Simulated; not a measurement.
A bare Pt wire along [100], 25 atoms a period, stretched and compressed along its axis from its relaxed period of 2.684 Å, atoms relaxed at each length.

Method: PBE (plane waves to 420 eV, PAW). Mesh 1×1×16. No spin polarisation, so a magnetic state wasn't tested. It repeats along c; a and b span vacuum. An idealised model, cut from the bulk lattice. Only distortions within the start's symmetry and period were free. Values not marked SOC lack spin–orbit coupling. Buckling under compression is shut out by symmetry and the short period. Energies are free energies at a Fermi–Dirac width of 0.05 eV, from the unstrained cell.

```json
[
 {"strain (%)": "-3.0", "energy (meV a period)": "+539", "axial force (nN)": "-23.15"},
 {"strain (%)": "-1.5", "energy (meV a period)": "+125", "axial force (nN)": "-10.38"},
 {"strain (%)": "0.0", "energy (meV a period)": "0", "axial force (nN)": "-0.02"},
 {"strain (%)": "+1.5", "energy (meV a period)": "+106", "axial force (nN)": "+7.99"},
 {"strain (%)": "+3.0", "energy (meV a period)": "+388", "axial force (nN)": "+14.07"},
 {"strain (%)": "+6.0", "energy (meV a period)": "+1272", "axial force (nN)": "+19.95"}
]
```

The slope of the force at zero strain is 610 nN.
